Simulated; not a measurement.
Input and output of a self-consistent single point for AlN (P6_3/mmc, 4 atoms in the cell) (unnamed code).

Method: HSE06, default PAW files made with PBE (plane waves; the unnamed code).

```
CELL_PARAMETERS angstrom
      3.32570     0.00000     0.00000
     -1.66285     2.88014     0.00000
      0.00000     0.00000     4.20473
ATOMIC_POSITIONS crystal
  Al 0.33333 0.66667 0.75000
  Al 0.66667 0.33333 0.25000
  N  0.33333 0.66667 0.25000
  N  0.66667 0.33333 0.75000
```

Reference input (self-consistent single point, DFT, PBE0, plane waves, default PAW files made with PBE): basis.ecutwfc = 420 eV; kpoints.mp_grid.grid = 6 6 4; hamiltonian.xc = pbe0; hamiltonian.pseudopotentials = {kind: paw} (the program's default PAW files); scf.occupations.method = fixed. This run's input differs from it in these lines:

Unnamed-code input:
```diff
@@ -15,3 +15,3 @@
 hamiltonian:
-  xc: pbe0
+  xc: hse06
   pseudopotentials: { kind: paw }
```

Output (repeated stretches shortened):

```
   [... inner SCF lines left out ...]
SCF 1 stopped early in 2 iterations: F = -1848.047576 eV  dr2 = 3.97e-4
Functional: x = pbe(κ = 0.804, μ = 0.2195149727645171) + 0.25 (exact − pbe) at short range (hse, ω = 0.20786987370883472 Å⁻¹), c = pbe(β = 0.06672455060314922); HSE06 as pw.x's `hse` composes it (authors' and Libxc's form: `xc: wpbeh`)
Exchange kernel: α = 0.2500, screened, ω = 0.2079 Å⁻¹, Wigner–Seitz truncation, v(0) = 1042.6341 eV·Å³, q-mesh 6×6×4, nearest image of the exchange supercell L = 16.82 Å, pair-density grid 15×15×20, without the augmentation charges, whose exchange [...]
SCF 2 stopped early in 7 iterations: F = -1848.954402 eV  dr2 = 2.10e-7
hybrid outer 1: dexx = +5.745e-3 eV, tail = 6.11e-6 eV
Exchange kernel: α = 0.2500, screened, ω = 0.2079 Å⁻¹, Wigner–Seitz truncation, v(0) = 1042.6341 eV·Å³, q-mesh 6×6×4, nearest image of the exchange supercell L = 16.82 Å, pair-density grid 15×15×20, without the augmentation charges, whose exchange [...]
SCF 3 converged in 3 iterations: F = -1848.954413 eV  dr2 = 6.23e-9
hybrid outer 2: dexx = +5.484e-8 eV, tail = 1.38e-8 eV, Δε = 8.50e-4 eV (about 4.45e-5 eV left of the loop's levels)
the search or the solves at the SCF's close seem to have found levels that the self-consistency loop had missed (the run counts 1) …
hybrid SCF converged: 2 outer / 10 inner (+2 warm-up), last move |dexx| = 5.48e-8 eV, tail = 1.38e-8 eV
Stability not checked (fock_operator)
Free energy (F): -1848.954413 eV
Frozen-core exchange: fock
Internal energy: -1848.954413 eV  (E = F + TS)
E sigma→0 (E₀):  -1848.954413 eV
Fermi energy:    8.035878 eV
--- Forces (eV/Å), atoms counted from 1 ---
  atom   1  Al     0.00000000    -0.00000000     0.00000000
   [... zero for the other atoms too ...]
--- Stress (GPa, compression-positive) ---
       -8.353664       0.000000      -0.000000
        0.000000      -8.353664       0.000000
       -0.000000       0.000000      -7.978711
  P = ⅓ Tr σ = -8.2287 GPa (-82.287 kbar)
  The stress holds the Pulay correction. Without it, at fixed plane waves, as pw.x and ABINIT print it: P = -8.5970 GPa
```

The run converged, with 12 iterations in all over 3 SCF loops. Against the reference run the pressure hardly changes (-8.27 to -8.23 GPa) and the gap on the mesh goes from 5.139 to 4.422 eV.

The starting cell comes from a database of computed structures (which also holds hypothetical and non-ambient phases and stackings), without a prior relaxation at this level. Its lattice was rescaled by a random factor within 2.5 % of one. With a pressure of about -8 GPa the cell is away from its equilibrium volume at this level. The unnamed code's pressure includes its estimate of the finite-basis (Pulay) stress.

Cost on one core of a shared machine: roughly 40 s.
